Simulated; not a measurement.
Short convergence ladders for Ge (Imma, 2 atoms in the cell)

```xyz
2
Lattice="-2.5084 2.6641 1.4441 2.5084 -2.6641 1.4441 2.5084 2.6641 -1.4441" Properties=species:S:1:pos:R:3 pbc="T T T"
Ge     2.5084    -1.3321     1.3091
Ge     0.0000     3.9962     0.1850
```

Base method: PBE (plane waves, PAW).

Base settings: basis.ecutwfc = 30.9 Ry; kpoints.mp_grid.grid = 13 13 13; hamiltonian.xc = pbe; hamiltonian.pseudopotentials = {kind: paw} (the program's default PAW files); scf.occupations.method = fermi_dirac; scf.occupations.width = 0.0073 Ry.

The count of work is k-points × plane waves × bands × iterations; it is no time. Core times come from one kind of shared machine, to one figure; runs under 30 s give none.

**The width of Fermi-Dirac smearing**

In this ladder: kpoints.mp_grid.grid = 21 21 21.

Narrow widths need finer meshes than wide ones, so the last steps can hold mesh noise.

Only quantities that move along the ladder and can be compared are tabulated; pressure and forces are left out, as mesh noise rules them at narrow widths.

| scf.occupations.width | free energy less the last step's (meV/atom) | energy extrapolated to zero width less the last step's (meV/atom) |
|---|---|---|
| 0.0735 Ry | -721.84 | 7.63 |
| 0.0367 Ry | -170.82 | 3.54 |
| 0.022 Ry | -55.86 | 1.09 |
| 0.0147 Ry | -20.87 | 0.42 |
| 0.0073 Ry | 0.00 | 0.00 |

Widest scf.occupations.width that holds the free energy within 5 meV/atom: not settled: the last two steps still differ by 21 meV/atom, over half the tolerance, so the ladder does not show it.

State of the energy extrapolated to zero width at the end of the ladder: still drifting one way, by 1.1 meV/atom over the last two steps, so the last step is no safe reference.

The extrapolation to zero width removes most of the smearing's effect on the energy.

**The width of Methfessel-Paxton smearing**

In this ladder: kpoints.mp_grid.grid = 21 21 21; scf.occupations.method = methfessel_paxton.

Narrow widths need finer meshes than wide ones, so the last steps can hold mesh noise.

Only quantities that move along the ladder and can be compared are tabulated; pressure and forces are left out, as mesh noise rules them at narrow widths.

| scf.occupations.width | free energy less the last step's (meV/atom) |
|---|---|
| 0.0735 Ry | 2.26 |
| 0.0367 Ry | 0.58 |
| 0.022 Ry | 0.26 |
| 0.0147 Ry | 0.10 |
| 0.0073 Ry | 0.03 |
| 0.0037 Ry | 0.00 |

Widest scf.occupations.width that holds the free energy within 0.5 meV/atom of the last step, with all finer ones: 0.022 Ry; the step before is off by 0.58 meV/atom.

**The mesh under tetrahedron occupations**

In this ladder: scf.occupations.method = tetrahedron; scf.occupations.width = default.

Only quantities that move along the ladder and can be compared are tabulated.

```tsv
kpoints.mp_grid.grid	free energy less the last step's (meV/atom)	pressure (GPa)	largest difference of a force vector from the last step's (eV/Å)	count of work / last	core time / last (rough)
6 6 6	-7.40	-0.11	0.030	0.012	–
7 7 7	-10.35	-0.09	0.009	0.017	–
8 8 8	1.84	-0.05	0.022	0.025	–
10 10 10	-0.71	-0.01	0.002	0.046	–
13 13 13	-0.26	0.01	0.004	0.092	–
16 16 16	-0.02	0.03	0.004	0.17	–
20 20 20	0.11	0.03	0.002	0.31	0.3
24 24 24	-0.10	0.04	0.000	0.53	0.5
30 30 30	0.00	0.04	0.000	1.0	1
```

Coarsest kpoints.mp_grid.grid that holds the forces within 0.01 eV/Å of the last step, with all finer ones: 10 10 10, at 0.046 of the last step's count of work; the step before is off by 0.022 eV/Å.

Coarsest kpoints.mp_grid.grid that holds the free energy within 5 meV/atom of the last step, with all finer ones: 8 8 8, at 0.025 of the last step's count of work; the step before is off by 10 meV/atom.

Coarsest kpoints.mp_grid.grid that holds the pressure within 0.1 GPa of the last step, with all finer ones: 8 8 8, at 0.025 of the last step's count of work; the step before is off by 0.13 GPa.

On the base run: the starting cell comes from a database of computed structures (which also holds hypothetical and non-ambient phases and stackings), without a prior relaxation at this level. Its lattice was rescaled by up to half a per cent. One atom was moved a little off its site on purpose. The program's pressure includes its estimate of the finite-basis (Pulay) stress.

Left out of this page: 4 runs of the series outside the window shown, repeating another row's setting, or not comparable.

Keys are those of the program.
